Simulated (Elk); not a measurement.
Elk on KMgF3 (Pm-3m, 5 atoms in the cell)

The first run did not converge. Two remedies were tried. Method: DFT, PBE, all-electron FP-LAPW, Elk's shipped species files, APW+lo basis with extra local orbitals.

Input as run:

```
tasks
  0

xctype
  20

tforce
  .true.

rgkmax
  7.5

gmaxvr
  18.0

lmaxapw
  10

lmaxo
  8

nxlo
  2

lorbcnd
  .true.

lradstp
  2

nrmtscf
  2.0

rmtscf
  0.84

lmaxi
  4

swidth
  0.000734986

maxscl
  100

scale
  7.563328347

avec
    1.0000000000    0.0000000000    0.0000000000
    0.0000000000    1.0000000000    0.0000000000
    0.0000000000    0.0000000000    1.0000000000

sppath
  'species/'

atoms
  3
  'K.in'
  1
  0.5000000000  0.5000000000  0.5000000000    0.0 0.0 0.0
  'Mg.in'
  1
  0.0000000000  0.0000000000  0.0000000000    0.0 0.0 0.0
  'F.in'
  3
  0.0000000000  0.5000000000  0.0000000000    0.0 0.0 0.0
  0.5000000000  0.0000000000  0.0000000000    0.0 0.0 0.0
  0.0000000000  0.0000000000  0.5000000000    0.0 0.0 0.0

ngridk
  4 4 4
```

Output (repeated stretches shortened):

```
│ Self-consistent loop started │
│ Loop number : 1 │
 total energy                :     -1113.20077831
│ Loop number : 2 │
 total energy                :     -1113.03613498
RMS change in Kohn-Sham potential (target) :   0.8076034983     (  0.1000000000E-05)
Absolute change in total energy (target)   :   0.1646433283     (  0.1000000000E-03)
│ Loop number : 3 │
 total energy                :     -1112.40660290
RMS change in Kohn-Sham potential (target) :   0.7527122219     (  0.1000000000E-05)
Absolute change in total energy (target)   :   0.6706929121     (  0.1000000000E-03)
│ Loop number : 4 │
 total energy                :     -1106.99417752
RMS change in Kohn-Sham potential (target) :   0.3340883853     (  0.1000000000E-05)
   [... lines left out ...]
│ Loop number : 97 │
 total energy                :     -1101.89289901
RMS change in Kohn-Sham potential (target) :   0.1644225631E-01 (  0.1000000000E-05)
Absolute change in total energy (target)   :   0.1178257698     (  0.1000000000E-03)
│ Loop number : 98 │
 total energy                :     -1104.02905255
RMS change in Kohn-Sham potential (target) :   0.4106593279E-01 (  0.1000000000E-05)
Absolute change in total energy (target)   :    2.165609986     (  0.1000000000E-03)
│ Loop number : 99 │
 total energy                :     -1119.11265172
RMS change in Kohn-Sham potential (target) :   0.1918849361     (  0.1000000000E-05)
Absolute change in total energy (target)   :    15.62500166     (  0.1000000000E-03)
│ Loop number : 100 │
Reached self-consistent loops maximum

Energies :
 Fermi                       :     0.456478521476E-01
 total energy                :     -1100.88530321

Density of states at Fermi energy :   0.1360746724E-06
 (states/Hartree/unit cell)

Estimated indirect band gap :   0.2670040737
 from k-point     10 to k-point      1
Estimated direct band gap   :   0.2785127880
 at k-point      1

Charges :
 core                        :    18.00000000
   [... lines left out ...]
   total force               :    -0.00000000    0.00000000    0.00000000
   total magnitude           :     0.00000000
 species :    3 (F)
  atom :    1
   Hellmann-Feynman          :    -0.00000000    0.00000000    0.00000000
   IBS                       :     0.00000000    0.00000000    0.00000000
   total force               :     0.00000000    0.00000000    0.00000000
   total magnitude           :     0.00000000
  atom :    2
   Hellmann-Feynman          :     0.00000000    0.00000000    0.00000000
   IBS                       :    -0.00000000    0.00000000    0.00000000
   total force               :    -0.00000000    0.00000000    0.00000000
   total magnitude           :     0.00000000
  atom :    3
   Hellmann-Feynman          :    -0.00000000    0.00000000    0.00000000
   IBS                       :     0.00000000    0.00000000    0.00000000
   total force               :    -0.00000000    0.00000000    0.00000000
   total magnitude           :     0.00000000
```

Problem. Which changes of the input fix it?

Solution. One answer among several that fit: Convergence came with: autolinengy: default → true; dlefe: default → 0.1 Ha. These set the linearisation energies relative to the Fermi energy, and leave the mixing as it was. The run with slow linear mixing was stopped by the time limit, so it doesn't show whether that would converge.

```tsv
change	ending	iterations	energy (eV/atom)	net moment (μB/atom)
autolinengy: default → true; dlefe: default → 0.1 Ha	converged	18	-6000.3469	–
mixtype: default → 0; beta0: default → 0.02	time limit	62	–	–
```

The starting cell comes from a database of computed structures (which also holds hypothetical and non-ambient phases and stackings), without a prior relaxation at this level. Its lattice was rescaled by a random factor within 2.5 % of one.
